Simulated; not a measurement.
For SrHfO3 (I4/mcm, No. 140, 10 atoms in the cell; start mp-3721; a measured phase of this formula has another space group), LDA (plane waves, PAW) gives:

lattice constant a: 5.653 Å
c axis length: 8.207 Å
cohesive energy: 7.87 eV/atom
enthalpy of formation: -3.702 eV/atom

**Question.** What does PBE (plane waves, PAW) give for the same quantities?

**Answer.** 
- lattice constant a: 5.789 Å (increases by 2.4 %)
- lattice parameter c: 8.350 Å (goes up by 1.7 %)
- cohesive energy: 6.80 eV/atom (decreases by 1.07 eV/atom)
- formation enthalpy: -3.322 eV/atom (moves by +0.380 eV/atom)

Changes are worked out from the printed values.

Unless a cell is named, each level is at its own relaxed cell (LDA 13.11, PBE 13.99 Å³/atom).

Levels without +SOC leave out spin–orbit coupling, which shifts energies and cells of such heavy elements.

Caveats: the relaxation could not lower the start's symmetry, so the cell can be a saddle point above a distorted one (LDA, PBE). The program's density-functional and Hartree–Fock values are scalar-relativistic unless marked +SOC, with PAW data made under PBE.

A start named mp-… is a Materials Project structure, which need not be a measured phase.
